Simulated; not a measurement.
Hexagonal WC, treated with r²SCAN (PAW).

Numerical settings: plane-wave cutoff 600 eV, 24×24×22 k mesh (along the axes of the cell as run), Fermi–Dirac smearing of width 0.055 eV, no spin polarisation, scalar-relativistic PAW data made under PBE.

Computed at the level's own relaxed cell.

Hill averages of the elastic tensor: K = 403.0 GPa, G = 298.4 GPa. Volume 10.415 Å³/atom, mean atomic mass 97.925 u.

Work out the density, the sound velocities of a polycrystal and the elastic Debye temperature, and Pugh's ratio at this level.

ρ = 1.66054 × 97.925/10.415 = 15.613 g/cm³. v_l = √[(K + 4G/3)/ρ] = 7.162 km/s and v_t = √(G/ρ) = 4.372 km/s. The mean follows from 3/v_m³ = 1/v_l³ + 2/v_t³: v_m = 4.828 km/s. Θ_D = (ħ/k_B) v_m (6π²/V)^(1/3) = 76.38 K Å s/km × 4.828 × 1.7848 Å⁻¹ = 658 K, counting all atoms of the cell. K/G = 1.35, to be set beside Pugh's rough bound of 1.75 between brittle and ductile metals.
